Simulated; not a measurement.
Brucite Mg(OH)2 (model structure)

These are PBE0-D4 (PAW) values and carry that method's errors.

Cell: relaxed at this level.

```json
{
  "interlayer_binding_energy": "27.5 meV/Å²",
  "layer_repeat_distance": "4.640 Å",
  "gap_between_the_layers": "0.657 Å"
}
```

Note: a distance lies near a switch of the dispersion term, which can move the cell.

Computed values are for the static lattice.

A model structure was made by putting elements into a prototype or built by hand; here it ended with the formula and space group of a phase in our tables.

The program is a quantum-chemistry and plane-wave code.
